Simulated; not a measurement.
Surface energy of the (20-21) surface of hcp Os in its 1x1 cell, outermost plane spacing 0.19 Å in the ideal cut, worked from total energies, which count from the potentials' own zero.

The numbers are results of LDA, at the PBE geometry (plane waves to 420 eV, PAW), not measurements.

Set-up: 20 atoms, 10.5 Å thick at the start; mesh 14x4x1; 0.1 eV smearing; dipole correction on; single point; on the structure that PBE left under its start's symmetry; no spin, no spin-orbit, no U.

```json
[
 {"quantity": "slab, Os20", "value": "-222356.3275 eV"},
 {"quantity": "bulk cell, Os2, on the slab's in-plane mesh", "value": "-22236.9160 eV"},
 {"quantity": "area of one face", "value": "24.827 Å²"}
]
```

### Question
What surface energy follows, as the mean over the slab's two faces?

### Answer
the slab holds N = 10 bulk cells, so E(slab) − N·E(bulk) = 12.833 eV. Divided by 2A = 49.65 Å² this is 258.4 meV/Å², and with 1 eV/Å² = 16.02 J/m², γ = 4.14 J/m².
